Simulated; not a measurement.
Consider MoSe₂ in the 2H-MoS2 type structure (space group P6_3/mmc, No. 194; a = 3.2770 Å, c = 12.7310 Å; layered, stacked along the Cartesian z axis).

(Cell as relaxed with PBE-D3(BJ).)

Levels (PAW, earlier PAW set): PBE-D3(BJ) (420 eV, without spin-orbit coupling); r2SCAN+rVV10 (500 eV, no SOC).

Each level relaxes its own structure.

```csv
base,PBE-D3(BJ),r2SCAN+rVV10
volume per atom,19.73 Å³,20.64 Å³
lattice parameter a,3.277 Å,3.305 Å
band gap,0.74 eV,0.98 eV
```

Now apply this change: an isotropic linear strain of −2.91 %; the atoms relax in the strained cell.

| quantity | PBE-D3(BJ) | r2SCAN+rVV10 |
|---|---|---|
| band gap | 0.56 eV | 0.86 eV |
| gap character | indirect, Γ → K–Γ (47 % along) | indirect, Γ → k = (0.182, 0.182, 0) in the run's primitive reciprocal basis |
| energy relative to the base (free energy F) | +33 meV/atom | +33 meV/atom |
| largest internal atomic displacement | 0.073 Å | 0.074 Å |

PBE-D3(BJ)'s band gap lies 0.30 eV below r2SCAN+rVV10's; they disagree on the gap character; the two agree on the energy relative to the base. Neither level is exact; r2SCAN+rVV10 is the comparison here, not a measurement.

Whether these cells are dynamically stable was not tested.
